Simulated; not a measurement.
**Band gap of ZrO2 (Pca2₁, No. 29) at several levels of theory**

No measured value is used here.

```tsv
level (code)	value (eV)
PBE+SOC	3.93 (indirect)
PBEsol+SOC	3.87 (indirect)
r²SCAN+SOC	4.45 (indirect)
HSE06+SOC	___
```

**Question.** What belongs in the gaps?

**Answer.** 
- HSE06+SOC, value (eV): 5.56 (indirect)

Computed values are for a static lattice.  At all four levels the gap is read on the k mesh of the run alone (4×4×4 for HSE06+SOC, 6×6×6 for the others) and can be too large. Values are at the PBEsol cell. Cutoffs and k meshes differ between the levels. The program's density-functional and Hartree–Fock values are scalar-relativistic unless marked +SOC, with PAW data made under PBE.
